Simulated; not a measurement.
## Hypothetical diamond Hf under a change: 4 layers

The parent structure is Hf in the diamond structure (space group Fd-3m, No. 227; a = 6.545 Å; a hypothetical phase, not in the database extracts checked). Axes: x, y, z lie along the cube axes.

It is then changed as follows: a free-standing slab of 4 layers (8 atoms, 2 a layer) is cut normal to [110], with 15 Å of vacuum and the in-plane cell held at bulk.

Method: PBE (plane waves to 420 eV, PAW, no SOC). Γ-centred 10×7×1 mesh, Fermi–Dirac width 0.05 eV, for the changed cell.

The atoms were relaxed in the fixed cell and moved by up to 1.28 Å, the inner layers mostly within their planes, so the slab no longer has the diamond arrangement and the spacings below are those of a rebuilt film. The layer's space group (with vacuum) is Pmna (No. 53) and the shortest interatomic distance drops by 0.115 Å to 2.719 Å. The band gap stays zero and the thickness between the outermost nuclei amounts to 8.01 Å. The change of the spacing d12 from its bulk value of 2.314 Å comes out as +15.8 % and the change of the spacing d23 from its bulk value of 2.314 Å amounts to +14.5 %.

With Hf present, leaving out spin-orbit coupling can change the band edges. Whether these cells are dynamically stable was not tested. All final runs are without spin polarisation. Hf has a high density of states at the Fermi level and may be magnetic at this level.

The program is a quantum-chemistry and plane-wave code.
